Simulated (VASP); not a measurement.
**SnTe: transverse stress against strain**

SnTe (rock salt, Fm-3m, 32.836 Å³/atom at rest, cube axes along x, y and z) under an equal strain ε along x and y, with z held. PBE in VASP (plane waves, PAW), 480 eV, 8×8×8 Γ-centred mesh, Gaussian smearing 0.05 eV; ions are relaxed within the symmetry of each cell. Stress is positive for a compressed cell.

Here s stands for strain and y for stress zz.

| strain (%) | stress zz (GPa) |
|---|---|
| -3.00 | ? |
| -1.50 | 0.23 |
| -1.00 | 0.19 |
| -0.50 | 0.15 |
| 0.00 | 0.12 |
| 0.50 | 0.09 |
| 1.00 | 0.06 |
| 1.50 | 0.02 |

The 7 complete rows are fitted with a straight line, y against s. Means: s 0, y 0.123. About the means, the sum of products is -0.47500 and the sum of squares of s is 7.0000; the slope is their ratio. Least squares gives y = 0.123 - 0.0679·s. Residuals (row less fit): 0.005, -0.001, -0.007, -0.003, 0.001, 0.005, -0.001; standard error 0.005 (degrees of freedom: 5). The slope gives the elastic constant 2C12 = 6.8 ± 0.2 GPa.

Task: Estimate the missing y (s = -3.00); what did the run itself give?

Result: y = 0.123 - 0.0679 × (-3.0) = 0.327 GPa. The calculation gives 0.40 GPa, 0.073 GPa above the prediction (19.2 % of the range of y in the table). The row lies outside the fitted rows, so this is an extrapolation. The fitted rows scatter by up to 0.007 GPa, slightly more than rounding alone allows.

One order more, fitted to all 13 runs of the series, follows each within 0.02, so most of the miss is curvature that the straight line leaves out. This level leaves no gap over 0.05 eV at strain -1.00, -0.50, 0.00, where the mesh may be coarse. SnTe stands in this structure, which distorts at low temperature. Rows are the converged runs of the series near zero and its far end; series whose fitted rows scatter by over a few per cent of the range, as at a crossing or softening among them, aren't shown in this form. Most that stay on the fit to the last digits aren't either.
